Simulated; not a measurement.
Step 1 of the relaxation of Si on the Ga site in wurtzite GaN, charge +1: positions (Å) and forces (eV/Å). Computed with PBE, PAW (plane waves to 420 eV). 2×2×2 shifted k-points, no spin polarisation. The relaxation began from host sites, with small random moves. Other starts of this defect can end lower.

```
96
Lattice="9.6554 0.0000 0.0000 0.0000 11.1491 0.0000 0.0000 0.0000 10.4862" Properties=species:S:1:pos:R:3:forces:R:3 pbc="T T T"
Si    -0.0154     1.8911     5.2889   -0.5124   -0.2035   -0.6951
Ga     0.0081     3.7330     2.5626   -0.3323   -0.6185    0.2607
Ga     1.6591     0.9150     2.5894   -0.9452   -0.0338   -0.1564
Ga     1.6296     4.6260     5.1882   -0.7346    1.0790    1.2318
N     -0.0373     1.8117     1.9807    1.1239    0.8375    0.0483
N     -0.0407     3.7311     4.6364    0.6484   -2.9402   -0.0880
N      1.6035     0.8694     4.5975   -1.9150    2.6634    0.6760
N      1.6133     4.6481     1.9809   -0.0422   -0.1512   -0.0397
Ga     0.0046     1.8615    10.4912   -0.1554   -0.1876   -0.0992
Ga    -0.0565     3.7362     7.8585    1.3666    0.2396    0.4256
Ga     1.6174     0.9881     7.8703    0.1820   -1.0790   -0.1367
Ga     1.6077     4.6529    10.4794    0.0835    0.0856   -0.2280
N     -0.0351     1.8813     7.1736    0.6123   -0.1376   -2.2201
N      0.0062     3.7098     9.8383   -0.0795   -0.0911    0.0197
N      1.6077     0.9222     9.8324   -0.0408    0.3010   -0.0394
N      1.5559     4.6570     7.1914    0.6360   -0.5193    0.0724
Ga    -0.0008     7.4344     5.2500    0.2057   -0.0008    0.0957
Ga    -0.0081     9.2922     2.6160    0.1494   -0.0971   -0.1500
Ga     1.6119     6.5050     2.6111   -0.0756    0.3315    0.1562
Ga     1.6691    10.2166     5.2391   -0.7494   -0.8947    0.5670
N     -0.0020     7.4361     1.9652   -0.0158   -0.0976    0.1549
N      0.0551     9.2888     4.5712   -0.4460    0.1339    0.2829
N      1.6025     6.4982     4.5974    0.0085   -0.0939   -0.2284
N      1.6029    10.2177     1.9674    0.1641    0.0478    0.1208
Ga    -0.0076     7.4311    10.4798    0.1232    0.0871   -0.0778
Ga     0.0003     9.2989     7.8669   -0.3931   -0.2505    0.1650
Ga     1.6107     6.5027     7.8539   -0.1511   -0.1288    0.0453
Ga     1.6030    10.2190    10.4907    0.1082   -0.2055   -0.2774
N      0.0036     7.4287     7.2236   -0.2421    0.1678   -0.1514
N      0.0087     9.2925     9.8394   -0.1221   -0.0003    0.1160
N      1.6049     6.5052     9.8302    0.0629   -0.0463    0.1289
N      1.5630    10.1849     7.2014    0.9822    1.1230    0.1342
Ga     3.1941     1.9056     5.2137    0.5216   -0.3991    0.6337
Ga     3.2203     3.7238     2.6149    0.1311   -0.0119   -0.0281
Ga     4.8324     0.9217     2.6216    0.0188   -0.1101   -0.3066
Ga     4.8262     4.6376     5.2370    0.1456    0.4292    0.3598
N      3.2200     1.8549     1.9651    0.1289    0.2186    0.3019
N      3.1930     3.7572     4.6307    0.6106   -0.8453   -1.0113
N      4.8199     0.9297     4.5905   -0.4765    0.0878    0.0010
N      4.8263     4.6379     1.9686   -0.0020    0.0671    0.2134
Ga     3.2205     1.8649    10.4786    0.0649   -0.1290   -0.1661
Ga     3.2219     3.7081     7.8639   -0.3706    1.0399    0.0736
Ga     4.8189     0.9282     7.8642    0.5023   -0.0969    0.1164
Ga     4.8234     4.6455    10.4764    0.1122    0.0109   -0.0616
N      3.2495     1.9056     7.2362   -0.5525   -0.7819   -0.7632
N      3.2115     3.7128     9.8424    0.0138    0.0595   -0.0063
N      4.8246     0.9208     9.8396   -0.0566    0.0880    0.0550
N      4.8336     4.6516     7.2193   -0.0609   -0.0902   -0.1270
Ga     3.2168     7.4330     5.2500   -0.0769   -0.1143   -0.0357
Ga     3.2154     9.2881     2.6117    0.0038   -0.1830   -0.0385
Ga     4.8287     6.5121     2.6168   -0.0605   -0.0798   -0.0739
Ga     4.8356    10.2244     5.2414   -0.0202   -0.3092    0.0553
N      3.2168     7.4247     1.9696   -0.0028    0.0993    0.0006
N      3.2120     9.2892     4.5888    0.5508    0.0206   -0.0859
N      4.8258     6.5081     4.5873   -0.0055   -0.2055    0.1016
N      4.8229    10.2134     1.9770    0.0787    0.1108    0.0798
Ga     3.2208     7.4373    10.4769   -0.1321   -0.1262    0.0246
Ga     3.2207     9.2885     7.8711   -0.2744    0.0344   -0.0884
Ga     4.8281     6.5096     7.8559   -0.0225   -0.0398    0.1351
Ga     4.8253    10.2149    10.4913    0.1068   -0.0257   -0.1065
N      3.2116     7.4280     7.2197    0.1755    0.1148   -0.0863
N      3.2267     9.2874     9.8392   -0.1655    0.1502    0.0347
N      4.8189     6.5021     9.8384    0.1367   -0.0133   -0.0822
N      4.8308    10.2118     7.2145   -0.2313    0.2451   -0.0811
Ga     6.4081     1.8357     5.1936   -0.1348    0.4071    1.3742
Ga     6.4332     3.7205     2.6267   -0.0673   -0.1282    0.0029
Ga     8.0446     0.9226     2.5600   -0.3484   -0.0398    0.4783
Ga     8.0216     4.6823     5.2007   -0.3902   -0.3940    1.1719
N      6.4310     1.8579     1.9666   -0.0175    0.0408    0.2939
N      6.4276     3.6772     4.6394   -0.0082    0.6096   -0.7176
N      8.0174     0.9766     4.6176    2.9348    0.4906    0.2938
N      8.0376     4.6480     1.9722    0.1288   -0.1085    0.2077
Ga     6.4295     1.8623    10.4871    0.0307   -0.0683   -0.2728
Ga     6.4391     3.7181     7.8541   -0.0127    0.0337    0.1275
Ga     8.0102     0.9769     7.8674    0.3346   -1.1894    0.4523
Ga     8.0451     4.6367    10.4827   -0.1437    0.2374   -0.2168
N      6.4800     1.8526     7.2579   -1.3404    0.3747   -1.0772
N      6.4374     3.7081     9.8344   -0.0582    0.1504    0.0942
N      8.0487     0.9350     9.8317    0.0844    0.1249    0.1708
N      8.0849     4.6170     7.2524   -1.4105    0.8196   -1.0356
Ga     6.4289     7.4288     5.2410    0.0185    0.1326    0.0382
Ga     6.4409     9.2828     2.6194   -0.0641    0.0570   -0.0058
Ga     8.0518     6.5011     2.6262   -0.1224    0.2970   -0.3605
Ga     8.1060    10.2168     5.2376   -0.4201   -0.2714    0.5255
N      6.4283     7.4345     1.9750    0.2344   -0.1041    0.0015
N      6.4455     9.2908     4.5978    0.3148    0.2679    0.0304
N      8.0468     6.4953     4.5916   -0.0278    0.2888   -0.0236
N      8.0487    10.2287     1.9733   -0.1593   -0.2069    0.0340
Ga     6.4322     7.4361    10.4774    0.0376   -0.1442    0.0842
Ga     6.4288     9.2879     7.8605    0.2895    0.1207    0.1044
Ga     8.0406     6.5001     7.8567    0.2434    0.0094    0.2175
Ga     8.0415    10.2168    10.4773    0.1645    0.0011   -0.1921
N      6.4449     7.4347     7.2127   -0.1067   -0.0862   -0.0673
N      6.4422     9.2841     9.8405   -0.1718    0.1287   -0.0188
N      8.0487     6.5111     9.8423   -0.1559   -0.2631   -0.0678
N      8.0443    10.2521     7.2671    0.0486   -0.1225   -0.7994
```

The cell's energy here lies 1.92 eV above the relaxed end, reached after 6 steps.
